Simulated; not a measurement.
Consider the following.

```
Pt
1.0
    2.71964     0.00000     0.00000
    0.00000     2.71964     0.00000
    1.35982    -1.35982     2.07480
Pt
1
Cartesian
  0.00000   0.00000   0.00000
```

No spin polarisation.

All numbers come from PBE (plane waves to 420 eV, PAW, without spin-orbit coupling). Settings: 28×28×28 k-points, 0.1 eV Fermi–Dirac smearing.

### Question
Predict the space group.

### Answer
I4/mmm (No. 139).

### Question
Estimate the pressure (mean of the normal stresses, compression positive).

### Answer
6.1 GPa.

The cells carry an imposed strain or load. Whether these cells are dynamically stable was not tested. All final runs are without spin polarisation. The cell was made from Pt in the fcc (Cu type) structure (space group Fm-3m, No. 225) by this change: biaxial strain −3.17 %, plane normal [001], relaxed out of plane.

The program is an electronic-structure code.
